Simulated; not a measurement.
Consider RbBr in the rock salt structure (space group Fm-3m, No. 225; a = 7.018 Å). Axes: x, y, z lie along the cube axes.

The values are results of DFT with PBE, PAW potentials and a 420 eV plane-wave cutoff, spin-orbit coupling left out, not measurements.

For the base:

| Property | Value |
|---|---|
| Shortest interatomic distance | 3.509 Å |

It is then changed as follows: biaxial strain −0.50 %, plane normal [001], relaxed out of plane (Cartesian); in-plane vectors clamped, the third vector and the atoms free.

Task: How does this affect the out-of-plane strain and shortest interatomic distance?

Result: The out-of-plane strain comes out as +0.16 %; the shortest interatomic distance shrinks by 0.018 Å to 3.491 Å.

Whether these cells are dynamically stable was not tested.
